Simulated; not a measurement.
## Rb2InAgCl6: response to strain

The parent structure is Rb2InAgCl6 (space group Fm-3m, No. 225; a = 10.557 Å; a cell from a computed database, its experimental status unchecked). Axes: x, y, z lie along the cube axes.

Strains are applied to the cell and any free atomic positions relax; under biaxial strain the out-of-plane vector relaxes too.

Levels (PAW): PBE (420 eV, without spin-orbit coupling); PBEsol (420 eV, spin-orbit coupling left out).

The base cell above is that of PBE; each level relaxes its own structures.

```tsv
case	band gap, PBE	band gap, PBEsol
biaxial strain +4.44 %, plane normal [001], relaxed out of plane	1.15 eV	0.90 eV
isotropic strain −0.87 %	0.94 eV	0.74 eV
isotropic strain +0.79 %	1.02 eV	0.79 eV
uniaxial strain ε_xx = −1.02 %	0.92 eV	0.71 eV
uniaxial strain ε_xx = +2.18 %	0.93 eV	0.70 eV
uniaxial strain ε_zz = −0.42 %	0.96 eV	0.74 eV
tensor shear ε_xy = −1.43 %	0.98 eV	0.76 eV
```

PBE lies above PBEsol in every row, by 0.20 eV to 0.25 eV. Near ties aside, they put the cases in the same order.

Whether these cells are dynamically stable was not tested.
